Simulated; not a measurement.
Start from AlAs in the zinc blende structure (space group F-43m, No. 216; a = 5.6780 Å). Axes: x, y, z lie along the cube axes.

Now apply this change: tensile biaxial strain of 0.74 % in the plane normal to [001], as in epitaxy on a mismatched substrate; the out-of-plane cell vector and the atoms relax.

Levels (PAW): r2SCAN (500 eV, no spin-orbit coupling); HSE06+SOC (420 eV, noncollinear with spin-orbit coupling).

The geometry is relaxed with r2SCAN.

```
Quantity                                     Result
----------------------------  ---------------------
r2SCAN band gap                             1.73 eV
r2SCAN valence-band top at Γ  0.00, -0.07, -0.07 eV
```

Problem. What does HSE06+SOC give at this geometry for the band gap and valence-band top at Γ?

Solution. The band gap goes up by 0.19 eV (1.73 eV → 1.92 eV); the valence-band top at Γ (three highest Kramers pairs, from the VBM) goes from 0.00, -0.07, -0.07 eV to 0.00, -0.05, -0.35 eV.

Single points use the geometry relaxed with r2SCAN. HSE06 was sampled on its mesh, a few special points and the semilocal edge points, so its gap is an upper bound. The spin-orbit shifts are approximate. Stability against distortions was not tested.
